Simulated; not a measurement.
Unnamed-code run on Ni3Se2 (R32, 5 atoms in the cell): self-consistent single point

Computed with PBEsol, default PAW files made with PBE (plane waves; the unnamed code).

The input file:

Unnamed-code input:
```yaml
crystal:
  lattice:
    - [2.940522, 1.697711, 2.357320]
    - [-2.940522, 1.697711, 2.357320]
    - [0.000000, -3.395422, 2.357320]
  atoms:
    - { symbol: Se, position: [0.740010, 0.740010, 0.740010] }
    - { symbol: Se, position: [0.259990, 0.259990, 0.259990] }
    - { symbol: Ni, position: [0.753100, 0.246900, 0.000000], spin: 2.0 }
    - { symbol: Ni, position: [0.000000, 0.753100, 0.246900], spin: 2.0 }
    - { symbol: Ni, position: [0.246900, 0.000000, 0.753100], spin: 2.0 }
kpoints:
  mp_grid: { grid: [8, 8, 8] }
hamiltonian:
  xc: pbesol
  pseudopotentials: { kind: paw }
magnetization:
  spin_polarized: true
scf:
  occupations: { method: gaussian, width: 0.1 eV }
output:
  forces: true
  eigenvalues: true
  stress: true
```

Output (repeated stretches shortened):

```
WARN basis.ecutwfc = 420 eV, the default
WARN dft: RAYON_NUM_THREADS=1 ignored (pool sized by the plan → 1); use --threads N
Pseudopotentials: kind: paw
Pseudopotential: Se, paw, valence charge 16
Pseudopotential: Ni, paw, valence charge 18
Crystal: 5 atoms, lattice volume = 70.609 Å³
Basis set: ecut = 420 eV, 1363 PW (Γ), exchange–correlation on 60×60×60 points (8 copies of the dense FFT grid, shifted against one another)
Bands: 56, of which v1, the nominal top of the filled ones, is band 43 counted from 1 (42 counted from 0)
Symmetry: 6 space group operations
Space group: R32 (ITA 155), of the structure as read, at distance tolerance 4.1e-5 Å
Magnetic group: BNS 155.45 (UNI 1275), of the structure as read, at distance tolerance 4.1e-5 Å
k-points: 65 of 512 (time reversal used)
PAW frozen core: Se, regenerated for the run's functional, and the local potential with it
PAW frozen core: Ni, regenerated for the run's functional, and the local potential with it
Initial density: superposition of atomic densities (chi_scale 0.1, normalization cell, long waves kept (reshape's long-wave potential 0.00 eV rms))
Starting moments: Σ|m| = 6 μB on 3 of 5 sites
Initial wavefunctions: pseudopotential atomic-orbital guess
Eigensolver: davidson
Functional: x = pbesol(κ = 0.804, μ = 0.12345679012345678), c = pbesol(β = 0.046)
SCF iter   1: F=—  HF=-28259.943569 eV  |F-HF|=—  |Δ(HF+E_count)|=         —  Δρ=2.42e-1 (↑1.18e-1 ↓2.42e-1)  dr2=1.30e1  dr2_m=2.04e1  M=0.335 μB ∫|m|=0.596 μB  β_m=0.30  ethr=3.10e-3  ⟨swp⟩=6.0  Hψ=25407  notcnv=0  defer=81
Mixer restart at iter 1: flushing history
all-band conjugate gradients solve this SCF's bands
preconditioner: auto → Kerker (q_TF=auto, 2.819 Å⁻¹)
spin=Collinear: Kerker preconditioning applied to the charge; magnetization (m = ρ↑ − ρ↓) channel mixes plain (no charge-response kernel on spin).
SCF iter   2: F=—  HF=-28262.966034 eV  |F-HF|=—  |Δ(HF+E_count)|=    3.02e0  Δρ=1.52e-1 (↑1.09e-1 ↓1.52e-1)  dr2=4.16e0  dr2_m=1.07e1  M=0.257 μB ∫|m|=0.476 μB  β_m=0.60  ethr=3.10e-3  ⟨swp⟩=3.0  Hψ=12203  notcnv=0  defer=839
SCF iter   3: F=—  HF=-28266.925043 eV  |F-HF|=—  |Δ(HF+E_count)|=    3.96e0  Δρ=9.55e-2 (↑5.04e-2 ↓9.55e-2)  dr2=1.13e1  dr2_m=3.46e-1  M=0.034 μB ∫|m|=0.110 μB  β_m=0.49  ethr=3.10e-3  ⟨swp⟩=3.0  Hψ=13499  notcnv=0  defer=831
SCF iter   4: F=—  HF=-28264.921537 eV  |F-HF|=—  |Δ(HF+E_count)|=    2.00e0  Δρ=8.92e-3 (↑8.92e-3 ↓7.93e-3)  dr2=3.88e-1  dr2_m=1.73e-3  M=0.001 μB ∫|m|=0.032 μB  β_m=0.74  ethr=3.10e-3  ⟨swp⟩=3.0  Hψ=14303  notcnv=0  defer=831
SCF iter   5: F=—  HF=-28264.830146 eV  |F-HF|=—  |Δ(HF+E_count)|=   9.14e-2  Δρ=5.95e-3 (↑5.09e-3 ↓5.95e-3)  dr2=6.16e-2  dr2_m=2.63e-4  M=-0.002 μB ∫|m|=0.003 μB  β_m=0.87  ethr=4.51e-4  ⟨swp⟩=2.0  Hψ=10727  notcnv=0  defer=829
SCF iter   6: F=—  HF=-28264.848257 eV  |F-HF|=—  |Δ(HF+E_count)|=   1.81e-2  Δρ=4.45e-3 (↑4.45e-3 ↓4.45e-3)  dr2=3.73e-2  dr2_m=1.76e-6  M=-0.000 μB ∫|m|=0.002 μB  β_m=0.94  ethr=7.16e-5  ⟨swp⟩=2.5  Hψ=10895  notcnv=0  defer=829
SCF iter   7: F=—  HF=-28264.842976 eV  |F-HF|=—  |Δ(HF+E_count)|=   5.28e-3  Δρ=1.24e-3 (↑1.24e-3 ↓1.21e-3)  dr2=3.29e-3  dr2_m=1.42e-7  M=-0.000 μB ∫|m|=0.000 μB  β_m=0.91  ethr=4.34e-5  ⟨swp⟩=2.3  Hψ=10921  notcnv=0  defer=829
SCF iter   8: F=—  HF=-28264.842569 eV  |F-HF|=—  |Δ(HF+E_count)|=   4.07e-4  Δρ=8.58e-4 (↑8.58e-4 ↓8.21e-4)  dr2=1.57e-3  dr2_m=2.43e-7  M=-0.000 μB ∫|m|=0.000 μB  β_m=0.96  ethr=3.82e-6  ⟨swp⟩=2.0  Hψ=8793  notcnv=0  defer=829
SCF iter   9: F=—  HF=-28264.842312 eV  |F-HF|=—  |Δ(HF+E_count)|=   2.57e-4  Δρ=1.85e-4 (↑1.45e-4 ↓1.85e-4)  dr2=6.08e-5  dr2_m=3.23e-7  M=-0.000 μB ∫|m|=0.000 μB  β_m=0.98  ethr=1.82e-6  ⟨swp⟩=2.0  Hψ=8930  notcnv=0  defer=829
SCF iter  10: F=—  HF=-28264.842308 eV  |F-HF|=—  |Δ(HF+E_count)|=   3.76e-6  Δρ=1.56e-5 (↑1.53e-5 ↓1.56e-5)  dr2=9.12e-7  dr2_m=1.28e-9  M=-0.000 μB ∫|m|=0.000 μB  β_m=0.99  ethr=7.07e-8  ⟨swp⟩=2.2  Hψ=10386  notcnv=0  defer=829
SCF iter  11: F=—  HF=-28264.842308 eV  |F-HF|=—  |Δ(HF+E_count)|=   1.38e-7  Δρ=1.01e-5 (↑1.01e-5 ↓9.23e-6)  dr2=2.28e-7  dr2_m=1.50e-10  M=-0.000 μB ∫|m|=0.000 μB  β_m=0.99  ethr=1.06e-9  ⟨swp⟩=2.2  Hψ=11015  notcnv=0  defer=829
SCF iter  12: F=-28264.842308 eV  HF=-28264.842308 eV  |F-HF|=7.23e-9  |Δ(HF+E_count)|=   1.88e-8  Δρ=2.04e-6 (↑1.88e-6 ↓2.04e-6)  dr2=1.11e-8  dr2_m=7.47e-12  M=-0.000 μB ∫|m|=0.000 μB  ethr=1.16e-10  ⟨swp⟩=9.5  Hψ=38106  notcnv=0
SCF 1 converged in 12 iterations: F = -28264.842308 eV  dr2 = 1.11e-8
WARN: the starting moments were not kept: the SCF closed with an absolute magnetisation of 2.7e-6 μB, where they sum to 6 μB in size (3 sites) …
SCF converged after 12 iterations
Magnetization: -0.0000 μB (43.0000 up, 43.0000 down)
Absolute magnetization: 0.0000 μB (∫|ρ↑−ρ↓|, with the PAW one-centre terms)
Spin contamination: 0.0000 ħ² per cell (⟨S²⟩ above its minimum at these occupations)
Per-site moments (μB) at R_I (Å): [(5.8774682566028873e-8, 0.9556176553466363), (5.877468338934967e-8, 0.9556176553466363), (-6.096470365365822e-7, 0.9556176553466363), (-6.096470361262267e-7, 0.9556176553466363), (-6.096470357865471e-7, 0.9556176553466366)]
Free energy (F): -28264.842308 eV
Harris-Foulkes:  -28264.842308 eV  (|F-HF|=7.23e-9)
Internal energy: -28264.832817 eV  (E = F + TS)
E sigma→0 (E₀):  -28264.837563 eV
Entropy (-TS):   -0.009492 eV (-1.898 meV/atom)
Fermi energy:    15.119896 eV
--- Per-component energies (eV) ---
  E_band       = -1607.615572
  E_kinetic    = 1097.374581
  E_local      = -16384.655011  (includes V_loc(G=0)·N_el)
  E_nonlocal   = 742.604015
  E_hartree    = 7313.423829
  E_xc         = -462.509827
  E_vxc        = -527.622647  (∫ρ·V_xc dr)
  E_paw        = -8535.795961  (= ΣΔE_a)
  E_vpaw       = -1162.175934  (= ΣTr[D̂ρ^β])
  E_aug_tail   = 0.000329  (compensation charges beyond the density's cutoff)
  E_ewald      = -12037.883539
  E_core_change = 2.608767  (= ΣΔE_core)
  E_smearing   = -0.009492  (= −TS)
  E_closure    = -0.000000  (closes the sum)
  Σ components = -28264.842308   (vs F -28264.842308, Δ=0.00e0)
--- Forces (eV/Å), atoms counted from 1 ---
  atom   1  Se    -0.00000000    -0.00000000    -0.18313266
  atom   2  Se     0.00000000     0.00000000     0.18313266
  atom   3  Ni    -0.07113179    -0.00000000    -0.00000000
  atom   4  Ni     0.03556589    -0.06160194    -0.00000000
  atom   5  Ni     0.03556589     0.06160194    -0.00000000
  max |Σ_I F_I| component: 2.78e-16 eV/Å
--- Stress (GPa, compression-positive) ---
        4.024389       0.000000       0.000000
        0.000000       4.024389       0.000000
        0.000000       0.000000       4.042440
  P = ⅓ Tr σ = 4.0304 GPa (40.304 kbar)
  The stress holds the Pulay correction. Without it, at fixed plane waves, as pw.x and ABINIT print it: P = 3.9892 GPa
--- Band table (eV; the first three rows and the last of 130) ---
  k-point 0 ↑: bands = ["-87.8408", "-87.8253", "-87.8253", "-48.5347", "-48.5347", "-48.5211", "-48.4616", "-48.4488", "-48.4488", "-48.2286", "-48.2286", "-48.2039", "-33.7026", "-33.7007", "-33.6980", "-33.6980", "-33.6974", "-33.6974", [...]
  k-point 1 ↑: bands = ["-87.8405", "-87.8266", "-87.8243", "-48.5433", "-48.5255", "-48.5202", "-48.4631", "-48.4499", "-48.4480", "-48.2289", "-48.2278", "-48.2040", "-33.7026", "-33.7008", "-33.6980", "-33.6980", "-33.6975", "-33.6974", [...]
  k-point 2 ↑: bands = ["-87.8395", "-87.8282", "-87.8236", "-48.5498", "-48.5231", "-48.5115", "-48.4679", "-48.4505", "-48.4479", "-48.2291", "-48.2266", "-48.2045", "-33.7025", "-33.7010", "-33.6980", "-33.6979", "-33.6975", "-33.6974", [...]
  k-point 64 ↓: bands = ["-87.8305", "-87.8304", "-87.8304", "-48.5595", "-48.5168", "-48.4833", "-48.4833", "-48.4562", "-48.4562", "-48.2240", "-48.2240", "-48.2086", "-33.7025", "-33.7020", "-33.6977", "-33.6977", "-33.6974", "-33.6974", [...]
```

The run converged in 12 iterations.

The starting cell comes from a database of published, mostly measured structures (it also holds non-ambient and calculated ones), without a prior relaxation at this level. Its lattice was rescaled by a random factor within 2.5 % of one. The starting moments vanished: the run ended non-magnetic, which need not be the lowest state. The program warned that a starting moment was not kept. With a pressure of about 4 GPa the cell is away from its equilibrium volume at this level. The unnamed code's pressure includes its estimate of the finite-basis (Pulay) stress.

Cost on one core of a shared machine: roughly 90 s.
